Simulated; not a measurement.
A structure of Hf 2H with hex-E stacking, 9 layers off equilibrium:

```yaml
crystal:
  lattice:
    - [3.20401, 0.00000, 0.00000]
    - [-1.60201, 2.77476, 0.00000]
    - [0.00000, 0.00000, 22.81212]
  atoms:
    - { symbol: Hf, position: [0.00000, 0.00000, 0.00000] }
    - { symbol: Hf, position: [0.33333, 0.66667, 0.11111] }
    - { symbol: Hf, position: [0.00000, 0.00000, 0.22222] }
    - { symbol: Hf, position: [0.33333, 0.66667, 0.33333] }
    - { symbol: Hf, position: [0.00000, 0.00000, 0.44444] }
    - { symbol: Hf, position: [0.33333, 0.66667, 0.55556] }
    - { symbol: Hf, position: [0.00000, 0.00000, 0.66667] }
    - { symbol: Hf, position: [0.33333, 0.66667, 0.77778] }
    - { symbol: Hf, position: [0.66667, 0.33333, 0.88889] }
```

All values below come from PBE (plane waves to 420 eV, PAW). Spin–orbit coupling is left out. Its k-point mesh 21×21×3, Fermi–Dirac width 0.05 eV.

Question: What forces act on the atoms (eV/Å, in the order given), and what is the pressure?

Answer: 
```csv
atom,Fx,Fy,Fz
Hf1,0.000,0.000,0.088
Hf2,0.000,0.000,0.022
Hf3,0.000,0.000,0.051
Hf4,0.000,0.000,-0.022
Hf5,0.000,0.000,0.022
Hf6,0.000,0.000,-0.051
Hf7,0.000,0.000,-0.022
Hf8,0.000,0.000,-0.088
Hf9,0.000,0.000,0.000
```

Pressure: 0.21 GPa.
